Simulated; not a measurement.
```xyz
20
Lattice="0.0000 -3.0454 0.0000 11.9826 0.0000 -2.9322 0.0005 0.0000 5.8281" Properties=species:S:1:pos:R:3 pbc="T T T"
Al     1.1090     0.0000     4.3668
Ga     7.0075    -1.5227     2.8928
Ga    10.9198     0.0000    -1.4721
Ga     4.8630    -1.5227    -0.0216
Ga     7.8710     0.0000    -0.0940
Ga     1.9165    -1.5227     1.3677
Al     4.0559     0.0000     2.9973
Ga    10.1326    -1.5227     1.5166
O      1.9433     0.0000     0.1224
O      7.9468    -1.5227    -1.3308
O     10.0550     0.0000     2.7295
O      4.0302    -1.5227     4.1513
O      2.1143     0.0000     2.8468
O      8.0606    -1.5227     1.3177
O      9.9199     0.0000     0.1224
O      3.9076    -1.5227     1.6213
O      5.9174     0.0000     0.0393
O     11.9601    -1.5227    -1.3980
O      5.9417     0.0000     2.8548
O      0.1592    -1.5227     4.3296
```

The mixing enthalpy is taken against the end members in the beta-gallia type (which need not be the stable form of Al2O3), relaxed in the same cell and mesh.

Calculation: PBE (plane waves to 420 eV, PAW). No spin–orbit coupling; PBE gaps are too small against experiment. Its k-point mesh 7×2×4, Fermi–Dirac width 0.01 eV.

Task: Give the composition and order of this alloy cell, and its volume, bond lengths, mixing enthalpy and gap.

Result: A 20-atom cell of (Ga,Al)2O3 started in the beta-gallia structure, site fractions Ga 0.750, Al 0.250, short-range order +0.17 in the first shell of the mixed sites (0 is random, a negative value favours unlike neighbours), space group Pm at the end.
| Property | Value |
|---|---|
| volume per atom | 10.63 Å³ |
| Ga–O bonds | 1.959 Å on average, from 1.842 to 2.132 (30) |
| Al–O bonds | 1.898 Å on average, from 1.790 to 2.058 (10) |
| mixing enthalpy per site of the mixed sublattice | 17 meV |
| departure of the mean lattice parameter from Vegard's line | under 0.15 %, inside the noise of the relaxations |
| PBE gap over the mesh and listed points off it | 2.44 eV |
